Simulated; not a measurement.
A 64-atom cell of (Al,In)As started in the zinc blende structure, site fractions Al 0.750, In 0.250, short-range order -0.06 among the nearest mixed sites of the first mixed sublattice (0 is random, a negative value favours unlike neighbours), space group P1 at the end. The mixed sublattice has 32 sites.

The mixing enthalpy is taken against the end members in the zinc blende type, relaxed in the same cell and mesh.

Method: PBE (plane waves to 420 eV, PAW). No spin–orbit coupling; PBE gaps are too small against experiment. Its k-point mesh 2×2×2 shifted by 0.5, 0.5, 0.5, Fermi–Dirac width 0.01 eV.

```json
[
 {"cell": "AlAs", "energy at zero smearing (eV)": "-172627.674"},
 {"cell": "InAs", "energy at zero smearing (eV)": "-334542.910"},
 {"cell": "Al3InAs4", "energy at zero smearing (eV)": "-213105.630"}
]
```

Question: Work out the mixing enthalpy per mixed site and the interaction parameter Ω of a regular solution.

Answer: With x = 8/32 of the second end member, ΔH = [-213105.630 − 24/32 × (-172627.674) − 8/32 × (-334542.910)] / 32 = 26.7 meV against the separate end members. Ω = ΔH / x(1 − x) = 142 meV.
